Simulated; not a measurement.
B vacancy + O on the N site + O on the N site + O on the N site (V_B+O_N+O_N+O_N) in zinc-blende BN (start: the B site; N 1.57 Å away; N 1.57 Å away; N 1.57 Å away; 64-site cell, 2×2×2 shifted sampling). Calculation: PBE, PAW (plane waves to 420 eV). Total energies of the localised charge states, counted from that of charge +1, and their image corrections (point charge with alignment); the host's valence-band maximum lies at 11.049 eV on the cells' energy zero and its gap is 4.46 eV.

| charge | moment (μB) | E − E(first) (eV) | correction (eV) |
|---|---|---|---|
| +1 | 1.0 | 0.000 | -0.020 |
| 0 | not spin-polarised | 11.590 | 0.000 |

Problem. Derive the transition levels above the valence-band maximum and say which of them are thermodynamic.

Solution. A level is the Fermi energy at which two charges have equal formation energy: ε(q/q′) = [E(q′) + corr(q′) − E(q) − corr(q)] / (q − q′) − E_VBM.
ε(+1/0) = [(11.590 + 0.000) − (0.000 + -0.020)] / 1 − 11.049 = 0.56 eV
Thermodynamic levels at least 0.1 eV inside the gap: (+1/0) at 0.56 eV. The value is rough: the small correction at charge +1 is a point-charge term nearly cancelled by a doubtful potential alignment, so the level could shift by several tenths of an eV and lie closer to the band edge. Charges with a result: +1, 0, −1. Others weren't obtained, and one of them could lie lower, also by skipping a charge. At charge −1 the carrier sat in host band states, shallow at most. The geometries come from one start. Flagged in the runs: a doubtful potential alignment, a strain field that reaches the edge of the cell.
